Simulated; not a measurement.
Zinc-blende GaN stretched along [001] (I-4m2), r2SCAN with spin-orbit coupling, rigid bands run with an electronic-structure code: Condition of this run: uniaxial stress along [001] of -12 GPa (compression positive) (the target of the relaxation). band gap 1.86 eV, N_c = 1.72e18 cm⁻³ and N_v = 6.70e19 cm⁻³ at 300 K, conductivity masses along z (a = (0.00, 2.20, 2.39) Å; b = (2.20, 0.00, 2.39) Å; c = (2.20, 2.20, 0.00) Å) of 0.180 mₑ (electrons) and 0.951 mₑ (holes). Take k_BT = 0.02585 eV.

A film of it is 8 nm thick, with its normal along the direction named. Estimate the confinement energies in an infinite well.

ħ²π²/(2m t²) = 0.376 eV·nm²/(m/mₑ × t²) gives 32.6 meV for electrons and 6.18 meV for holes, so the gap would widen to about 1.90 eV. Finite barriers and nonparabolic bands lower this, and with several valleys or bands the heaviest mass along the normal sets the lowest level, not this average.

Find the intrinsic carrier density and the intrinsic Fermi level.

n_i = √(N_c N_v) exp(−E_g/2k_BT) = 2.5e3 cm⁻³. The level lies (k_BT/2) ln(N_v/N_c) = 47 meV from mid-gap (positive towards the conduction band). Each 0.1 eV added to the gap lowers n_i by a factor of 6.9.

What thermal injection velocity √(2k_BT/πm) limits a ballistic channel along the direction named?

1.27e7 cm/s for electrons and 5.52e6 cm/s for holes, a ratio of √(m_h/m_e) = 2.30, for dilute carriers.

Rigid, parabolic bands with the computed gap, which r2SCAN makes too small for GaN, so that the real intrinsic density is far lower; masses take one relaxation time for all states. Geometry: cell and atoms relaxed with PBEsol.
